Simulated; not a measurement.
Take TiSi2 (space group Cmcm, No. 63; a = 3.5461 Å, b = 13.5634 Å, c = 3.5798 Å) as the base. Axes: x, y, z lie along a, b, c of the conventional cell.

(Cell as relaxed with PBE.)

Levels (PAW): PBE (420 eV, spin-orbit coupling left out); PBEsol (420 eV, spin-orbit coupling left out).

Each level relaxes its own structure.

| base | PBE | PBEsol |
|---|---|---|
| volume per atom | 14.35 Å³ | 13.91 Å³ |
| band gap | zero | zero |

The change: uniaxial strain ε_yy = −0.35 %, all other strain components held at zero, atoms relaxed at fixed cell.

```csv
quantity,PBE,PBEsol
"pressure (mean of the normal stresses, compression positive)",0.4 GPa,[?]
shortest interatomic distance,4.541 bohr,[?]
energy relative to the base (free energy F),+0.1 meV/atom,[?]
band gap,zero,[?]
```

### Question
What does PBEsol give?

### Answer

- pressure (mean of the normal stresses, compression positive), PBEsol: 0.4 GPa
- shortest interatomic distance, PBEsol: 4.522 bohr
- energy relative to the base (free energy F), PBEsol: +0.1 meV/atom
- band gap, PBEsol: zero

PBE's shortest interatomic distance lies 0.019 bohr above PBEsol's (0.4 %); the two agree on the pressure, energy relative to the base and band gap. Neither level is exact; PBEsol is the comparison here, not a measurement.

Without a gap, small stresses and strain energies can depend on the k-mesh (here 14×14×13); its convergence was not tested. No phonon test of stability was made. The final runs are not spin-polarised.
